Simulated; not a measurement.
Consider RuSi (space group P2_13, No. 198; a = 4.706 Å).

All numbers come from r2SCAN, PAW, 500 eV (spin-orbit coupling left out), earlier PAW set.

One change was made to it. Results:

The band gap changes from 0.31 eV to zero; the shortest interatomic distance shrinks by 0.690 bohr to 3.806 bohr.

Problem. Which change produced these results?
A) Ru → Co
B) Si → Cu
C) Ru → C

Solution. C, Ru → C. For comparison, the shortest interatomic distance in the other runs: Ru → Co gives 4.333 bohr; Si → Cu gives 4.624 bohr.

Stability against distortions was not tested. As relaxed here, CuRu is a hypothetical phase, not in the database extracts checked. SiC ended in the rocksalt structure, known only as a high-pressure phase; ordinary SiC is tetrahedrally bonded and a wide-gap semiconductor. Starting moments died away, wholly or in part, for Ru → Co; another magnetic solution may exist. All final runs are without spin polarisation. SiC (to Fm-3m) left the parent's structure type on relaxing, so its changes in gap and distance reflect the new structure as well as the swap. CuRu has a high density of states at the Fermi level and may be magnetic at this level.
